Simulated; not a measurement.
The parent structure is AgCl in the rock salt structure (space group Fm-3m, No. 225; a = 5.611 Å).

(Cell as relaxed with PBE.)

Levels (PAW): PBE (420 eV, no spin-orbit coupling); r2SCAN (500 eV, no SOC).

Each level relaxes its own structure.

```tsv
base	PBE	r2SCAN
volume per atom	22.09 Å³	21.31 Å³
lattice parameter a	5.611 Å	5.545 Å
band gap	0.92 eV	1.48 eV
```

The change: a hydrostatic pressure of 18 GPa.

```csv
quantity,PBE,r2SCAN
smallest direct gap,3.60 eV,(withheld)
"valley order (the lowest conduction-band minima on the path, energy above the VBM, named in the base's zone)",Γ 0.96 eV; X along ⟨100⟩ 1.98 eV,(withheld)
electron mass,0.26 mₑ (at Γ),(withheld)
```

Given the PBE results, estimate those of r2SCAN.


- smallest direct gap, r2SCAN: 4.08 eV
- valley order (the lowest conduction-band minima on the path, energy above the VBM, named in the base's zone), r2SCAN: Γ 1.59 eV; X along ⟨100⟩ 2.53 eV
- electron mass, r2SCAN: 0.28 mₑ (at Γ)

PBE's smallest direct gap lies 0.487 eV below r2SCAN's; both order the valleys alike. Neither level is exact; r2SCAN is the comparison here, not a measurement.

Load acts through the strain it causes; cell and atoms are relaxed under it. Effective masses come from finite differences of ±0.01 Å⁻¹. Stability against distortions was not tested. Competing high-pressure phases were not computed.
